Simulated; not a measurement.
Given:

```yaml
crystal:
  lattice:
    - [0.00000, 2.29139, 2.29139]
    - [2.29139, 0.00000, 2.29139]
    - [2.29139, 2.29139, 0.00000]
  atoms:
    - { symbol: Na, position: [0.00000, 0.00000, 0.00000] }
    - { symbol: F, position: [0.50000, 0.50000, 0.50000] }
```

No spin polarisation.

Level of theory: plane-wave PAW DFT at the PBEsol level (unnamed code 420 eV), scalar-relativistic without spin-orbit coupling. Γ-centred 12×12×12 mesh, Fermi–Dirac width 0.05 eV.

Problem. Estimate the width of the top valence band.

Solution. 0.61 eV.

Problem. Predict the pressure.

Solution. 1.57 GPa.

Problem. What is the computed gap character?

Solution. Direct at Γ.

The cells carry an imposed strain or load. Stability against distortions was not tested. The cell was made from NaF in the rock salt structure (space group Fm-3m, No. 225) by this change: isotropic strain −1.00 %.
